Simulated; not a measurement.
H interstitial in zinc-blende BP: one set of geometries, relaxed with PBE, evaluated (PAW, plane waves to 420 eV, 500 eV under r2SCAN) with PBE, r2SCAN.

Set-up: 64-site cell; 2×2×2 shifted k-points; start: void with 4P nearest, from which H relaxed to a site between neighbouring B and P atoms (1.24 and 1.58 Å away at charge 0); charged states image-corrected; finite-size errors of tenths of an eV; flagged in the runs: a doubtful potential alignment, a strain field that reaches the edge of the cell.

```json
[
 {"quantity": "host gap (eV)", "PBE": "1.25", "r2SCAN": "___"},
 {"quantity": "ε(+1/0) above the VBM (eV)", "PBE": "0.56", "r2SCAN": "___"},
 {"quantity": "neutral formation energy against H2 molecule in a box (eV)", "PBE": "2.55", "r2SCAN": "___"},
 {"quantity": "largest moment on one atom at charge 0 (μB)", "PBE": "0.07", "r2SCAN": "___"}
]
```

### Question
Given the lower rungs, what does r2SCAN give?

### Answer

- host gap (eV), r2SCAN: 1.42
- ε(+1/0) above the VBM (eV), r2SCAN: 0.62
- neutral formation energy against H2 molecule in a box (eV), r2SCAN: 2.60
- largest moment on one atom at charge 0 (μB), r2SCAN: 0.08

The program is a first-principles code.
